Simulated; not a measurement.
ZnS (R3m, No. 160, 36 atoms in the cell; start mp-1199343; a measured phase of this formula has another space group), treated with PBEsol (plane waves, PAW).

Run with plane-wave cutoff 520 eV, 8×8×8 k mesh, Fermi–Dirac smearing 0.01 eV, scalar-relativistic PAW data made under PBE.

Cell (relaxed at this level):

```cif
data_S54Zn54
_chemical_formula_sum 'Zn54 S54'
_space_group_name_H-M_alt 'R3m :H'
_space_group_IT_number 160
_space_group_name_Hall 'R 3 -2"'
_cell_length_a 3.78617
_cell_length_b 3.78617
_cell_length_c 167.12965
_cell_angle_alpha 90.000
_cell_angle_beta 90.000
_cell_angle_gamma 120.000
loop_
_atom_site_label
_atom_site_type_symbol
_atom_site_symmetry_multiplicity
_atom_site_Wyckoff_symbol
_atom_site_fract_x
_atom_site_fract_y
_atom_site_fract_z
_atom_site_occupancy
Zn1 Zn 3 a 0.00000 0.00000 0.00002 1
Zn2 Zn 3 a 0.00000 0.00000 0.05554 1
Zn3 Zn 3 a 0.00000 0.00000 0.09261 1
Zn4 Zn 3 a 0.00000 0.00000 0.14812 1
Zn5 Zn 3 a 0.00000 0.00000 0.18520 1
Zn6 Zn 3 a 0.00000 0.00000 0.24071 1
Zn7 Zn 3 a 0.00000 0.00000 0.27778 1
Zn8 Zn 3 a 0.00000 0.00000 0.35186 1
Zn9 Zn 3 a 0.00000 0.00000 0.40740 1
Zn10 Zn 3 a 0.00000 0.00000 0.46295 1
Zn11 Zn 3 a 0.00000 0.00000 0.53703 1
Zn12 Zn 3 a 0.00000 0.00000 0.59258 1
Zn13 Zn 3 a 0.00000 0.00000 0.64815 1
Zn14 Zn 3 a 0.00000 0.00000 0.70370 1
Zn15 Zn 3 a 0.00000 0.00000 0.77778 1
Zn16 Zn 3 a 0.00000 0.00000 0.83332 1
Zn17 Zn 3 a 0.00000 0.00000 0.88887 1
Zn18 Zn 3 a 0.00000 0.00000 0.96295 1
S1 S 3 a 0.00000 0.00000 0.01389 1
S2 S 3 a 0.00000 0.00000 0.06941 1
S3 S 3 a 0.00000 0.00000 0.10648 1
S4 S 3 a 0.00000 0.00000 0.16200 1
S5 S 3 a 0.00000 0.00000 0.19907 1
S6 S 3 a 0.00000 0.00000 0.25459 1
S7 S 3 a 0.00000 0.00000 0.29166 1
S8 S 3 a 0.00000 0.00000 0.36573 1
S9 S 3 a 0.00000 0.00000 0.42131 1
S10 S 3 a 0.00000 0.00000 0.47683 1
S11 S 3 a 0.00000 0.00000 0.55091 1
S12 S 3 a 0.00000 0.00000 0.60648 1
S13 S 3 a 0.00000 0.00000 0.66205 1
S14 S 3 a 0.00000 0.00000 0.71758 1
S15 S 3 a 0.00000 0.00000 0.79166 1
S16 S 3 a 0.00000 0.00000 0.84723 1
S17 S 3 a 0.00000 0.00000 0.90275 1
S18 S 3 a 0.00000 0.00000 0.97683 1
```
(The calculation used a cell of 36 atoms; values per cell refer to that cell.)

**Question.** Give the computed band gap.

**Answer.** 
* **band gap**: 2.10 eV (on the SCF k mesh)

Note: the relaxation could not lower the start's symmetry, so the cell can be a saddle point above a distorted one.

Static lattice: no zero-point or thermal effects.

A start named mp-… is a Materials Project structure, which need not be a measured phase.
